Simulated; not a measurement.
A computed series for MoP2: element substitutions

Start from MoP₂ (space group Cmc2_1, No. 36; a cell from a computed database, its experimental status unchecked).

```yaml
crystal:
  lattice:
    - [1.56180, -5.57111, 0.00000]
    - [1.56180, 5.57111, 0.00000]
    - [0.00000, 0.00000, 4.95200]
  atoms:
    - { symbol: Mo, position: [0.90674, 0.09326, 0.49770] }
    - { symbol: Mo, position: [0.09326, 0.90674, 0.99770] }
    - { symbol: P, position: [0.56992, 0.43008, 0.37992] }
    - { symbol: P, position: [0.43008, 0.56992, 0.87992] }
    - { symbol: P, position: [0.29676, 0.70324, 0.19739] }
    - { symbol: P, position: [0.70324, 0.29676, 0.69739] }
```

Each row replaces one element on all its sites; cell and atoms are relaxed.

Calculations: Kohn–Sham DFT with the PBEsol functional, run with PAW and 420 eV plane waves, without spin-orbit coupling.

| case | space group | volume per atom |
|---|---|---|
| base | Cmc2_1 (No. 36) | 14.36 Å³ |
| P → Cl | Cmc2_1 (No. 36) | 19.75 Å³ |
| P → Bi | Cmc2_1 (No. 36) | 23.78 Å³ |
| P → Si | Cmcm (No. 63) | 13.46 Å³ |

Stability against distortions was not tested. As relaxed here, MoCl2, Bi2Mo and MoSi2 are hypothetical phases, not in the database extracts checked. No Hubbard U is applied, and correlation can decide whether such a compound is a metal. All final runs are without spin polarisation. MoCl2 and MoSi2 changed shape or symmetry markedly on relaxing and may have left the parent's structure type. MoCl2 has a high density of states at the Fermi level and may be magnetic at this level.
